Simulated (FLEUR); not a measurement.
The end of a FLEUR log for LaBr₂ (P6_3/mmc, 6 atoms in the cell) (DFT, PBEsol, all-electron FLAPW (FLEUR), scalar-relativistic valence):

```
 Iteration:     1   Distance:       4.30534463 me/bohr^3
 Instability in determination of fermi-level,
 doubled temperature broading to continue
 Instability in determination of fermi-level,
 doubled temperature broading to continue
 Instability in determination of fermi-level,
 doubled temperature broading to continue
 Instability in determination of fermi-level,
 doubled temperature broading to continue
 Instability in determination of fermi-level,
 doubled temperature broading to continue
 Instability in determination of fermi-level,
 doubled temperature broading to continue
 Instability in determination of fermi-level,
   [... lines left out ...]
 Instability in determination of fermi-level,
 doubled temperature broading to continue
 Instability in determination of fermi-level,
 doubled temperature broading to continue
 Instability in determination of fermi-level,
 doubled temperature broading to continue
 Instability in determination of fermi-level,
 doubled temperature broading to continue
 Instability in determination of fermi-level,
 doubled temperature broading to continue
 Instability in determination of fermi-level,
 doubled temperature broading to continue
 Instability in determination of fermi-level,
 doubled temperature broading to continue
**************FLEUR-Error*****************
Error message: Determination of fermi-level did not converge
Error occurred in subroutine: ef_newton
Hint: change temp. broad., set gauss = T, or use finer k mesh
Error from PE:0/1
 Last known location:
```

Main settings of its input:

```
key                         value
--------------------  -----------
Kmax                   3.8 1/bohr
GmaxXC                13.3 1/bohr
xcFunctional                 PBEs
jspins                          1
l_soc                           F
mode                         hist
fermiSmearingEnergy    0.0001 Htr
mesh (inpgen div1-3)        4 4 1
inpgen gamma flag            true
Gmax                  13.3 1/bohr
numbands                        0
maxIterBroyd                   15
```

Question: What can be behind this stop?

Answer: The search for the Fermi level failed right after the first iteration, so the run did not simply run out of iterations. The code's own hint is to change the broadening, use Gaussian smearing or take a finer k mesh. But it had already doubled the broadening many times without success, so a wider smearing alone may not help. The eigenvalues from the early, unconverged density may themselves be at fault, which the log alone can't settle.

The starting cell comes from a database of computed structures (which also holds hypothetical and non-ambient phases and stackings), without a prior relaxation at this level. Its lattice was rescaled by a random factor within 2.5 % of one. Values depend on the basis (sphere radii, cutoffs, local orbitals), which need not be converged.
